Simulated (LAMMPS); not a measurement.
Pressure dependence of liquid Si at 2190 K, started from the melt.

All values are model results, not measurements: classical MD, pair style meam/spline, file Si_1.meam.spline, run in LAMMPS.

```tsv
P (GPa)	state	volume	coordination number	self-diffusion coefficient of Si (not corrected for cell size)
0	liquid	15.728 ± 0.005 Å³/atom	7.81 (counted to 3.14 Å)	(1.91 ± 0.09) × 10^-4 cm²/s
2	liquid	15.382 ± 0.006 Å³/atom	7.98 (counted to 3.14 Å)	(1.85 ± 0.04) × 10^-4 cm²/s
5	liquid	15.023 ± 0.003 Å³/atom	8.1 (counted to 3.14 Å)	(1.70 ± 0.04) × 10^-4 cm²/s
```

Caution: a run this short can hold a crystal over, or a liquid under, the potential's own melting point, which these runs don't give.

Estimate the isothermal bulk modulus at zero pressure. A parabola P(ln V) through the three points gives −dP/d ln V = 72 GPa at zero pressure.

States go by the mean squared displacement: a species diffuses where it passes 1.5 Å², still rises and gives D over 1e-6 cm²/s; a crystal has left its structure where atoms lie 0.35 Å off their sites on average or a cubic box changes its shape by 3 %, or the axial ratios of another lie 8 % off the starting cell's, which the potential's own relaxation can also do.

Errors of D are the spread over four groups of atoms in one short run; a floor of about 5 %, a picked value, is safer.

Errors shown are sampling errors alone.
